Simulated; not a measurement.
Start of a relaxation of (BAs)4/(GaN)2 zinc blende (111) superlattice on BAs (GaN held in this type, which need not be the stable form):

```xyz
12
Lattice="3.4008 0.0000 0.0000 -1.7004 2.9452 0.0000 0.0000 0.0000 16.1499" Properties=species:S:1:pos:R:3 pbc="T T T"
B      0.0000     0.0000     0.0000
As     0.0000     0.0000     2.0825
B      0.0000     1.9635     2.7767
As     0.0000     1.9635     4.8592
B      1.7004     0.9817     5.5534
As     1.7004     0.9817     7.6359
B      0.0000     0.0000     8.3301
As     0.0000     0.0000    10.4126
Ga     0.0000     1.9635    11.0749
N      0.0000     1.9635    12.9661
Ga     1.7004     0.9817    13.5964
N      1.7004     0.9817    15.4876
```

Calculation: PBE (plane waves to 420 eV, PAW). Spin–orbit coupling is left out. Its k-point mesh 9×9×2, Fermi–Dirac width 0.01 eV.

Held fixed: cell quantities a, b, angles; free forces relaxed under 0.02 eV/Å.

### Question
What does it relax into, and how much energy is released?

### Answer
The energy falls by 2.124 eV, and the end has space group P3m1, which the start had and the run cannot lower.

```xyz
12
Lattice="3.4008 0.0000 0.0000 -1.7004 2.9452 0.0000 0.0000 0.0000 16.5617" Properties=species:S:1:pos:R:3 pbc="T T T"
B      0.0000     0.0000     0.0284
As     0.0000     0.0000     2.0827
B      0.0000     1.9635     2.7676
As     0.0000     1.9635     4.8514
B      1.7004     0.9817     5.5473
As     1.7004     0.9817     7.6320
B      0.0000     0.0000     8.3246
As     0.0000     0.0000    10.3940
Ga     0.0000     1.9635    11.6434
N      0.0000     1.9635    13.5690
Ga     1.7004     0.9817    14.2049
N      1.7004     0.9817    16.1469
```
